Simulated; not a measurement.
Seebeck coefficient (μV/K, mean over directions) of n-type PbI2 (R-3m) against carrier density, the program with PBEsol+D3BJ with spin-orbit coupling, rigid bands. Computed gap 1.18 eV; densities at which minority carriers matter at this gap, or further valleys turn the trend, are left out. Conductivity mass 0.33 mₑ (harmonic mean over directions), N_c = 7.0e18 cm⁻³ at 300 K.

```json
[
 {"electron density": "1e16 cm⁻³", "300 K": "-772", "500 K": "-850"},
 {"electron density": "1e17 cm⁻³", "300 K": "-573", "500 K": "-651"},
 {"electron density": "1e18 cm⁻³", "300 K": "…", "500 K": "-454"},
 {"electron density": "3e18 cm⁻³", "300 K": "-285", "500 K": "-360"},
 {"electron density": "1e19 cm⁻³", "300 K": "-191", "500 K": "…"},
 {"electron density": "3e19 cm⁻³", "300 K": "-118", "500 K": "-177"},
 {"electron density": "1e20 cm⁻³", "300 K": "-58", "500 K": "-100"},
 {"electron density": "3e20 cm⁻³", "300 K": "…", "500 K": "-72"}
]
```

Task: Complete the blanks.

Result: 
- 1e18 cm⁻³, 300 K: -376
- 1e19 cm⁻³, 500 K: -261
- 3e20 cm⁻³, 300 K: -22

Rigid bands with a gap fixed in temperature, one relaxation time for all states, no polarons or phonon drag, and whether or not such doping can be reached. Geometry: cell and atoms relaxed with PBEsol+D3(BJ).

Formula and space group known from diffraction (Crystallography Open Database), not checked to be the room-temperature form: PbI2 (R-3m). PBEsol with a dispersion correction tends to overbind, so the cell can be several per cent short, in bad cases over ten, which usually narrows a gap: PbI2 (R-3m).
